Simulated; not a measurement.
The parent structure is GaP in the zinc blende structure (space group F-43m, No. 216; a = 5.506 Å). Axes: x, y, z lie along the cube axes.

The change: biaxial strain −2.56 %, plane normal [001], relaxed out of plane (Cartesian); in-plane vectors clamped, the third vector and the atoms free.

Levels (PAW): PBE (420 eV, no spin-orbit coupling); PBE+SOC (420 eV, with spin-orbit coupling).

The geometry is relaxed with PBE.

| Item | Value |
|---|---|
| PBE valence-band top at Γ | 0.00, 0.00, -0.29 eV |
| PBE smallest direct gap | 1.72 eV |
| PBE band gap | 1.37 eV |
| PBE electron mass | 0.99 mₑ along k, 0.23 mₑ across (off the special points) |

With PBE+SOC at the same geometry, the valence-band top at Γ (three highest Kramers pairs, from the VBM) goes from 0.00, 0.00, -0.29 eV to 0.00, -0.05, -0.32 eV; the smallest direct gap shrinks by 0.03 eV (1.72 eV → 1.69 eV); the band gap shrinks by 0.03 eV, from 1.37 eV to 1.34 eV; the electron mass remains 0.99 mₑ along k, 0.23 mₑ across (off the special points).

Single points use the geometry relaxed with PBE. The spin-orbit shifts are approximate. Effective masses come from finite differences of ±0.01 Å⁻¹. Along k means along the line from Γ to the band edge. No phonon test of stability was made. Real unstrained GaP has an indirect gap, while PBE makes the unstrained parent direct at Γ; the strained cell here is indirect in PBE too. k-point labels follow each cell's own Brillouin zone.
